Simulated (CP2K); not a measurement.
A self-consistent single point of K2Se (Fm-3m, 3 atoms in the cell) with CP2K.

Level of theory: LDA (Pade form), GPW, DZVP-MOLOPT-SR-GTH basis, GTH-PADE potentials (GTH_POTENTIALS) (CP2K).

The change in words: lattice scaled by 0.98. Reference geometry:
```
K2Se
1.0
    5.42486     0.00000     0.00000
    2.71243     4.69807     0.00000
    2.71243     1.56602     4.42938
K Se
2 1
Direct
  0.25000   0.25000   0.25000
  0.75000   0.75000   0.75000
  0.00000   0.00000   0.00000
```

Reference input (self-consistent single point, DFT LDA (Pade form), GPW, DZVP-MOLOPT-SR-GTH basis, GTH-PADE potentials (GTH_POTENTIALS)): CUTOFF = 500 Ry; REL_CUTOFF = 60 Ry; KPOINTS/SCHEME = MACDONALD 8 8 8 0.0625 0.0625 0.0625; XC_FUNCTIONAL = PADE; K/BASIS_SET = DZVP-MOLOPT-SR-GTH-q9; K/POTENTIAL = GTH-PADE-q9; Se/BASIS_SET = DZVP-MOLOPT-SR-GTH-q6; Se/POTENTIAL = GTH-PADE-q6; METHOD = GPW; EPS_DEFAULT = 1e-10; NGRIDS = 5; SCF_GUESS = ATOMIC. This run's input differs from it in these lines:

```diff
@@ -59,4 +59,4 @@
     &CELL
-      ABC 5.42486000 5.42485950 5.42485942
-      ALPHA_BETA_GAMMA 59.99999747 59.99999647 59.99999698
+      ABC 5.31636300 5.31636239 5.31636263
+      ALPHA_BETA_GAMMA 59.99999953 60.00000394 60.00000244
       PERIODIC XYZ
@@ -64,4 +64,4 @@
     &COORD
-      K        2.71243000     1.56602200     1.10734475
-      K        8.13729000     4.69806600     3.32203425
+      K        2.65818125     1.53470175     1.08519800
+      K        7.97454375     4.60410525     3.25559400
       Se       0.00000000     0.00000000     0.00000000
```

Log, with long lists cut:

```
 SCF WAVEFUNCTION OPTIMIZATION

  Step     Update method      Time    Convergence         Total energy    Change
     1 NoMix/Diag. 0.30E+00      -     0.90600435       -66.2049870227 -6.62E+01
     2 Broy./Diag. 0.30E+00      -     0.04180004       -65.8745406883  3.30E-01
     3 Broy./Diag. 0.30E+00      -     0.22129395       -65.8769977582 -2.46E-03
     4 Broy./Diag. 0.30E+00      -     0.04642125       -66.1137059521 -2.37E-01
     5 Broy./Diag. 0.30E+00      -     0.05202075       -66.0941039581  1.96E-02
     6 Broy./Diag. 0.30E+00      -     0.02236443       -66.0985005426 -4.40E-03
   [... 6 lines left out ...]
    13 Broy./Diag. 0.30E+00      -     0.00001284       -66.0942587701 -7.34E-05
    14 Broy./Diag. 0.30E+00      -     0.00001474       -66.0942985688 -3.98E-05
    15 Broy./Diag. 0.30E+00      -     0.00000105       -66.0943100161 -1.14E-05
    16 Broy./Diag. 0.30E+00      -     0.00000066       -66.0943233829 -1.34E-05
  *** SCF run converged in    16 steps ***

  Overlap energy of the core charge distribution:               0.00000000000000
  Self energy of the core charge distribution:               -134.16096420540029
  Core Hamiltonian energy:                                     31.23558535500471
  Hartree energy:                                              47.43379373835712
  Exchange-correlation energy:                                -10.60273827089144

  Total energy:                                               -66.09432338292990

 ENERGY| Total FORCE_EVAL ( QS ) energy [hartree]            -66.094327324079899

 FORCES| Atomic forces [hartree/bohr]
 FORCES|   Atom     x               y               z               |f|
 FORCES|      1  4.10731782E-09 -1.44526987E-08 -1.97773756E-08   2.48373739E-08
   [... lines left out ...]

 STRESS| Analytical stress tensor [bar]
 STRESS|                        x                   y                   z
 STRESS|      x       -3.39890788201E+03   1.40800520867E-02   9.96920165036E-03
 STRESS|      y        1.40800520867E-02  -3.39881266602E+03   9.45944650902E-02
 STRESS|      z        9.96920165036E-03   9.45944650902E-02  -3.39876966151E+03
 STRESS| 1/3 Trace                                            -3.39883006984E+03
```

The run converged in 16 iterations. Against the reference run the free energy goes down by 12.0 meV/atom, the pressure goes from -1.34 to -0.34 GPa and the gap on the mesh goes from 1.965 to 2.114 eV.

The starting cell comes from a database of computed structures (which also holds hypothetical and non-ambient phases and stackings), without a prior relaxation at this level. For this run, on top of that: lattice scaled by 0.98. Values carry the incompleteness of an atom-centred basis.

Cost on one core of a shared machine: roughly 30 s.
